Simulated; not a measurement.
**NiCl2: pressure series**

Take NiCl$_{2}$ (space group R-3m, No. 166; a = 3.449 Å, c = 17.185 Å (hexagonal axes); ferromagnetic; layered, stacked along the Cartesian z axis) as the base.

Cell and atoms are relaxed at each pressure.

Computed with an electronic-structure code, r2SCAN+rVV10, PAW, cutoff 500 eV, spin-orbit coupling left out.

Notes on the quantities. enthalpy: H = E + PV relative to the base's energy.

```csv
change,band gap,enthalpy,density,width of the top valence band
base,2.21 eV,–,3.65 g/cm³,0.81 eV
pressure −1 GPa,2.28 eV,-0.13 eV/atom,3.43 g/cm³,0.76 eV
pressure 0.3 GPa,2.19 eV,+0.04 eV/atom,3.69 g/cm³,0.82 eV
pressure 0.7 GPa,2.17 eV,+0.08 eV/atom,3.74 g/cm³,0.84 eV
pressure 1.5 GPa,2.14 eV,+0.18 eV/atom,3.82 g/cm³,0.83 eV
pressure 3 GPa,?,+0.35 eV/atom,?,?
pressure 5 GPa,2.00 eV,+0.58 eV/atom,4.08 g/cm³,0.90 eV
pressure 7.5 GPa,1.92 eV,+0.84 eV/atom,4.23 g/cm³,0.95 eV
pressure 10 GPa,1.84 eV,+1.11 eV/atom,4.35 g/cm³,1.00 eV
```

What belongs in the blanks?


- pressure 3 GPa, band gap: 2.08 eV
- pressure 3 GPa, density: 3.94 g/cm³
- pressure 3 GPa, width of the top valence band: 0.86 eV

Load acts through the strain it causes; cell and atoms are relaxed under it. No phonon test of stability was made. No other phases were tried under pressure. No Hubbard U is applied and the magnetic state is the run's own (NiCl2 ferromagnetic); other magnetic orders, which need larger cells, were not tried and can change the gap. Where the two band edges lie in opposite spin channels, the gap is a spin-flip gap.
